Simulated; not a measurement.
**Convergence study of the k-point mesh at a smearing width of 0.02 eV for PtSe2 (P3m1, 3 atoms in the cell)**

```
PtSe2
1.0
    1.85940    -3.22058     0.00000
    1.85940     3.22058     0.00000
    0.00000     0.00000     5.06476
Pt Se
1 2
Cartesian
  0.00000   0.00000   0.05000
  1.85940   1.07353   1.29151
  1.85940  -1.07353   3.77325
```

Level of theory: PBE (plane waves, PAW).

Base settings: basis.ecutwfc = 420 eV; kpoints.mp_grid.grid = 8 8 5; hamiltonian.xc = pbe; hamiltonian.pseudopotentials = {kind: paw} (the program's default PAW files); scf.occupations.method = fermi_dirac; scf.occupations.width = 0.01 eV.

In this ladder: scf.occupations.width = 0.02 eV.

Only quantities that move along the ladder and can be compared are tabulated.

The count of work is k-points × plane waves × bands × iterations; it is no time. Core times come from one kind of shared machine, to one figure; runs under 30 s give none.

The starting cell has typed, rounded lattice constants, without a prior relaxation at this level. Its lattice was rescaled by up to half a per cent. One atom was moved a little off its site on purpose. Spin polarisation is off. In the base run, with a pressure of about 6 GPa the cell is away from its equilibrium volume at this level. The program's pressure includes its estimate of the finite-basis (Pulay) stress.

Steps (kpoints.mp_grid.grid): 4 4 3; 5 5 4; 6 6 4; 8 8 5; 9 9 6; 11 11 7; 14 14 9; 16 16 11; 20 20 13; 24 24 16.

### Question
What is the coarsest kpoints.mp_grid.grid that holds the pressure within 0.2 GPa of the last step, with all finer ones?

### Answer
5 5 4, at 0.019 of the last step's count of work; the step before is off by 0.30 GPa.

### Question
What is the coarsest kpoints.mp_grid.grid that holds the free energy within 1 meV/atom of the last step, with all finer ones?

### Answer
6 6 4, at 0.027 of the last step's count of work; the step before is off by 2.1 meV/atom.

### Question
What is the coarsest kpoints.mp_grid.grid that holds the forces within 0.01 eV/Å of the last step, with all finer ones?

### Answer
11 11 7, at 0.11 of the last step's count of work; the step before is off by 0.017 eV/Å.

| kpoints.mp_grid.grid | free energy less the last step's (meV/atom) | pressure (GPa) | largest difference of a force vector from the last step's (eV/Å) | count of work / last | core time / last (rough) |
|---|---|---|---|---|---|
| 4 4 3 | -16.84 | 5.86 | 0.109 | 0.010 | – |
| 5 5 4 | -2.05 | 6.10 | 0.081 | 0.019 | – |
| 6 6 4 | -0.15 | 6.16 | 0.037 | 0.027 | – |
| 8 8 5 | -0.31 | 6.13 | 0.046 | 0.045 | – |
| 9 9 6 | -0.09 | 6.15 | 0.017 | 0.070 | – |
| 11 11 7 | -0.16 | 6.16 | 0.005 | 0.11 | – |
| 14 14 9 | -0.03 | 6.15 | 0.007 | 0.21 | – |
| 16 16 11 | -0.02 | 6.15 | 0.003 | 0.32 | 0.4 |
| 20 20 13 | 0.05 | 6.16 | 0.001 | 0.57 | 0.7 |
| 24 24 16 | 0.00 | 6.15 | 0.000 | 1.0 | 1 |

Keys are those of the program.
